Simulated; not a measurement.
Amorphous hafnia (Hf18O36), 54 atoms at 9.17 g/cm³, one PBE-relaxed geometry, zone centre. Methods: PBE, scalar-relativistic without spin-orbit coupling; r2SCAN, scalar-relativistic without spin-orbit coupling; HSE06, scalar-relativistic without spin-orbit coupling. Plane waves to 420 eV (r2SCAN 500 eV); exact exchange is cut at the cell's faces. At PBE the levels at the filled edge of the gap are localised (band-tail or defect states). All rungs ran without spin polarisation.

A CHGNet melt-quench gave the starting glass, which DFT then relaxed. O atoms were pushed apart under 1.9 Å during the dynamics, to hinder bonds among them. The hot cell started wider than the set density and was brought back towards it in steps. It is the lowest in DFT energy of 2 quenches. It is a model cell: composition and starting density were chosen by hand, and all elements were melted together. No dispersion term was used. A short ab initio anneal came between quench and relaxation. Its density started from a set value of 8.64 and ended at 9.17 g/cm³. Cooling (nominally 480 K/ps over its main leg) ran many orders faster than in experiment, which tends to leave more defects and strain. One small periodic cell is one sample of the glass; other quenches scatter about these values. The volume was free in the relaxation, at fixed shape. Stress components on the final sampling reach 2.2 GPa. On a 2×2×2 Γ-centred mesh force components of up to 0.20 eV/Å stay, since the relaxation ran on the zone centre alone.

The relaxation ran on the zone centre alone. At PBE the level gap is 3.75 eV on a 2×2×2 Γ-centred mesh, and the spacing at the zone centre alone 3.79 eV.

### Question
What zone-centre spacing does r2SCAN give, roughly?

### Answer
4.23 eV (+0.44 eV against PBE).

### Question
What zone-centre spacing does HSE06 give, roughly?

### Answer
5.31 eV (+1.52 eV against PBE).

The highest filled and the lowest empty state spread over these numbers of atoms (participation numbers): PBE: 4.7 and 20.7; r2SCAN: 4.5 and 20.0; HSE06: 4.3 and 21.8.
